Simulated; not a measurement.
## ZnSiP2, response to strain

The reference is ZnSiP2 in the chalcopyrite structure (space group I-42d, No. 122).

```
ZnSiP2
1.0
   -2.70926     2.70926     5.26983
    2.70926    -2.70926     5.26983
    2.70926     2.70926    -5.26983
Zn Si P
2 2 4
Direct
  0.00000   0.00000   0.00000
  0.75000   0.25000   0.50000
  0.50000   0.50000   0.00000
  0.25000   0.75000   0.50000
  0.87500   0.85768   0.48268
  0.14232   0.62500   0.01732
  0.37500   0.39232   0.51732
  0.60768   0.12500   0.98268
```

Strains are applied to the cell and any free atomic positions relax.

Calculations: PBE, PAW, 420 eV (no SOC).

```json
[
 {"change": "base", "volume per atom": "19.34 Å³", "band gap": "1.36 eV", "width of the top valence band": "1.19 eV"},
 {"change": "isotropic strain −3.00 %", "volume per atom": "17.65 Å³", "band gap": "1.13 eV", "width of the top valence band": "1.39 eV"},
 {"change": "isotropic strain −2.25 %", "volume per atom": "18.06 Å³", "band gap": "1.19 eV", "width of the top valence band": "1.34 eV"},
 {"change": "isotropic strain −1.50 %", "volume per atom": "18.48 Å³", "band gap": "1.25 eV", "width of the top valence band": "1.29 eV"},
 {"change": "isotropic strain −0.75 %", "volume per atom": "18.91 Å³", "band gap": "(withheld)", "width of the top valence band": "(withheld)"}
]
```

### Question
Complete the table.

### Answer

- isotropic strain −0.75 %, band gap: 1.30 eV
- isotropic strain −0.75 %, width of the top valence band: 1.24 eV

Stability against distortions was not tested.
